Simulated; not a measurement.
Take PtSe2 in the CdI2 type structure (space group P-3m1, No. 164; a = 3.772 Å, c = 4.817 Å; layered) as the base.

Structures relaxed with PBE-D3(BJ), no spin-orbit coupling, earlier PAW set.

Base:

Simulated powder pattern, Cu Kα1, λ = 1.54056 Å (kinematic, ideal powder, no thermal factors, no anomalous dispersion; the 8 strongest lines at most, above 2 %, up to 2θ = 90°):

```json
[
 {"2θ (°)": "18.40", "I/Imax (%)": "37", "hkl": "(001)"},
 {"2θ (°)": "27.27", "I/Imax (%)": "18", "hkl": "(100)"},
 {"2θ (°)": "33.10", "I/Imax (%)": "100", "hkl": "(101)"},
 {"2θ (°)": "46.82", "I/Imax (%)": "48", "hkl": "(012)"},
 {"2θ (°)": "48.21", "I/Imax (%)": "37", "hkl": "(110)"},
 {"2θ (°)": "59.73", "I/Imax (%)": "19", "hkl": "(021)"},
 {"2θ (°)": "80.18", "I/Imax (%)": "16", "hkl": "(211)"},
 {"2θ (°)": "89.02", "I/Imax (%)": "17", "hkl": "(122)"}
]
```

It is then changed as follows: full substitution Se → Os, then cell and atoms are relaxed.

After the change:

Simulated powder pattern, Cu Kα1, λ = 1.54056 Å (kinematic, ideal powder, no thermal factors, no anomalous dispersion; the 8 strongest lines at most, above 2 %, up to 2θ = 90°):

```csv
2θ (°),I/Imax (%),hkl
34.74,100,(101)
48.48,36,(012)
51.39,34,(110)
63.53,18,(021)
73.33,11,(202)
81.53,13,(113)
86.00,17,(211)
88.44,7.1,(104)
```

The indices refer to each structure's own conventional cell; one index is shown for lines that coincide.

Stability against distortions was not tested. As relaxed here, Os2Pt is a hypothetical phase, not in the database extracts checked. All final runs are without spin polarisation. The program warned that a D3 coordination switch lies within reach, so dispersion energies are less smooth here.
